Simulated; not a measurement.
Given:

Host crystal: Ti3Al, a metal or without a clear band gap (PBE).

End structure of H on the 1x1 (0001) surface of Ti3Al (cut with top plane Al + 3 Ti), one in a 1x1 cell, started at the site 'top Ti':

```xyz
17
Lattice="5.7555 0.0000 0.0000 -2.8778 4.9844 0.0000 0.0000 0.0000 26.0000" Properties=species:S:1:pos:R:3 pbc="T T T"
Al     2.8778     1.6615     9.4414
Ti    -1.3769     4.1179     9.6127
Ti     0.0000     1.7331     9.6127
Ti     1.3769     4.1179     9.6127
Al     0.0000     3.3230    11.8849
Ti     1.4587     0.8422    11.7763
Ti     2.8778     3.3001    11.7763
Ti     4.2968     0.8422    11.7763
Al     2.8776     1.6614    14.1310
Ti    -1.4180     4.1415    14.2241
Ti    -0.0001     1.6857    14.2241
Ti     1.4177     4.1414    14.2240
Al    -0.0001     3.3229    16.5211
Ti     1.4639     0.8452    16.3940
Ti     2.8776     3.2938    16.3938
Ti     4.2913     0.8452    16.3938
H     -0.0004    -0.0002    17.4820
```

Slab: 17 atoms, 7.1 Å thick at the start under the adsorbate (thin: gaps and levels are the slab's own); k 6x6x1, smearing 0.1 eV, dipole-corrected; single point; on the structure that PBE left under its start's symmetry; no spin, no spin-orbit, no U, no dispersion correction. At the end it is bonded to 3 Ti. In PBE it is, or lies within 0.03 eV of, the lowest of the starts that converged; the order may differ at this level.

A negative adsorption energy means that the adsorbate is more stable on the surface than in its reference.

Task: Estimate the change of the step from the bottom to the top vacuum level, against the clean slab that r2SCAN, at the PBE geometry returns for this input.

Result: -0.008 eV

Task: What adsorption energy against ½ H2(g) at the same level does r2SCAN, at the PBE geometry give?

Result: -1.35 eV

Task: Give the work function of the top face at the level r2SCAN, at the PBE geometry.

Result: 4.35 eV

Task: What is the computed change of the work function (r2SCAN, at the PBE geometry)?

Result: -0.012 eV
